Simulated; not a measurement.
This concerns the energy of the reaction as written. Reaction: 5/3 cell C → cell A + 2/3 cell B. A negative value means that the right-hand side lies lower.

Cell A: a stack of composition Mg4AlNO4 built on MgO (rock salt, Fm-3m) (100), with 8 atoms on that crystal's sites, 10 atoms, square cell of 3.01 Å (9.0 Å²), symmetry P4mm, 8.5 Å thick under 16 Å of vacuum, in-plane vectors held at the crystal's, which may strain the added film; planes from bottom to top: MgO × 4 | AlN, its two faces unlike (dipole correction applied); spin state with PBE: run without spin, k-point mesh 15×15×1.
```yaml
crystal:
  lattice:
    - [3.00773, 0.00000, 0.00000]
    - [0.00000, 3.00773, 0.00000]
    - [0.00000, 0.00000, 24.45154]
  atoms:
    - { symbol: Mg, position: [0.00000, 0.00000, 0.32802] }
    - { symbol: O, position: [0.50000, 0.50000, 0.32602] }
    - { symbol: Mg, position: [0.50000, 0.50000, 0.41384] }
    - { symbol: O, position: [0.00000, 0.00000, 0.41418] }
    - { symbol: Mg, position: [0.00000, 0.00000, 0.50102] }
    - { symbol: O, position: [0.50000, 0.50000, 0.50101] }
    - { symbol: Mg, position: [0.50000, 0.50000, 0.58833] }
    - { symbol: O, position: [0.00000, 0.00000, 0.58816] }
    - { symbol: Al, position: [0.00000, 0.00000, 0.67151] }
    - { symbol: N, position: [0.50000, 0.50000, 0.67485] }
```

Cell B: a stack of composition Mg4Al6N6O4 built on MgO (rock salt, Fm-3m) (100), with 8 atoms on that crystal's sites, 20 atoms, square cell of 3.01 Å (9.0 Å²), symmetry P4mm, 18.4 Å thick under 16 Å of vacuum, in-plane vectors held at the crystal's, which may strain the added film; planes from bottom to top: MgO × 4 | AlN × 6, its two faces unlike (dipole correction applied); a model cell; spin state with PBE: run without spin, k-point mesh 15×15×1.
```yaml
crystal:
  lattice:
    - [3.00773, 0.00000, 0.00000]
    - [0.00000, 3.00773, 0.00000]
    - [0.00000, 0.00000, 34.29888]
  atoms:
    - { symbol: Mg, position: [0.00000, 0.00000, 0.23374] }
    - { symbol: O, position: [0.50000, 0.50000, 0.23233] }
    - { symbol: Mg, position: [0.50000, 0.50000, 0.29492] }
    - { symbol: O, position: [0.00000, 0.00000, 0.29516] }
    - { symbol: Mg, position: [0.00000, 0.00000, 0.35710] }
    - { symbol: O, position: [0.50000, 0.50000, 0.35702] }
    - { symbol: Mg, position: [0.50000, 0.50000, 0.41906] }
    - { symbol: O, position: [0.00000, 0.00000, 0.41932] }
    - { symbol: Al, position: [0.00000, 0.00000, 0.47964] }
    - { symbol: N, position: [0.50000, 0.50000, 0.47958] }
    - { symbol: Al, position: [0.50000, 0.50000, 0.53705] }
    - { symbol: N, position: [0.00000, 0.00000, 0.53704] }
    - { symbol: Al, position: [0.00000, 0.00000, 0.59454] }
    - { symbol: N, position: [0.50000, 0.50000, 0.59453] }
    - { symbol: Al, position: [0.50000, 0.50000, 0.65197] }
    - { symbol: N, position: [0.00000, 0.00000, 0.65208] }
    - { symbol: Al, position: [0.00000, 0.00000, 0.70978] }
    - { symbol: N, position: [0.50000, 0.50000, 0.70931] }
    - { symbol: Al, position: [0.50000, 0.50000, 0.76605] }
    - { symbol: N, position: [0.00000, 0.00000, 0.76835] }
```

Cell C: a stack of composition Mg4Al3N3O4 built on MgO (rock salt, Fm-3m) (100), with 8 atoms on that crystal's sites, 14 atoms, square cell of 3.01 Å (9.0 Å²), symmetry P4mm, 12.5 Å thick under 16 Å of vacuum, in-plane vectors held at the crystal's, which may strain the added film; planes from bottom to top: MgO × 4 | AlN × 3, its two faces unlike (dipole correction applied); spin state with PBE: run without spin, k-point mesh 15×15×1.
```
CELL_PARAMETERS angstrom
      3.00773     0.00000     0.00000
      0.00000     3.00773     0.00000
      0.00000     0.00000    28.39048
ATOMIC_POSITIONS crystal
  Mg 0.00000 0.00000 0.28249
  O  0.50000 0.50000 0.28077
  Mg 0.50000 0.50000 0.35640
  O  0.00000 0.00000 0.35670
  Mg 0.00000 0.00000 0.43152
  O  0.50000 0.50000 0.43144
  Mg 0.50000 0.50000 0.50639
  O  0.00000 0.00000 0.50668
  Al 0.00000 0.00000 0.57948
  N  0.50000 0.50000 0.57954
  Al 0.50000 0.50000 0.64922
  N  0.00000 0.00000 0.64863
  Al 0.00000 0.00000 0.71716
  N  0.50000 0.50000 0.71997
```

Plane-wave PAW calculations with the program, its default PAW set, cutoff 420 eV, 500 eV for r2SCAN. The structures are at rest with PBE, within the held lattices; other levels are single points on them. Neutral cells; Fermi-Dirac smearing of at most 0.10 eV in the solids, energies taken to zero width. The lattices are those relaxed with PBE or held as stated, so at other levels the solids can be strained, which adds to the spread. Larger cells are relaxed from a start prepared with the learned potential CHGNet till forces fall under 0.03 eV/Å, which some starts already meet. A dispersion term (D3(BJ), or D4 for r2SCAN) was computed beside these levels and is taken off wherever the name lacks it. In all three cells the AlN planes continue the rock-salt stacking of MgO; AlN's stable bulk form is wurtzite. Nuclei at rest; no vibrational terms. The structures are the rest points that the relaxations reached, not proven lowest. No correction for cell size. Cell A has symmetry P4mm and got no random move, so less symmetric positions, which may lie lower, weren't tried. Cell B has symmetry P4mm and got no random move, so less symmetric positions, which may lie lower, weren't tried. Cell C has symmetry P4mm and got no random move, so less symmetric positions, which may lie lower, weren't tried.

Task: What value does PBE give?

Result: 0.12 eV, for 5/3 cell C → cell A + 2/3 cell B.

Task: List the value at the remaining levels and say how far they part.

Result: 
| Level | value (eV) | less PBE |
|---|---|---|
| r2SCAN | 0.11 | -0.01 |

The levels span only 0.01 eV, too little to tell them apart.
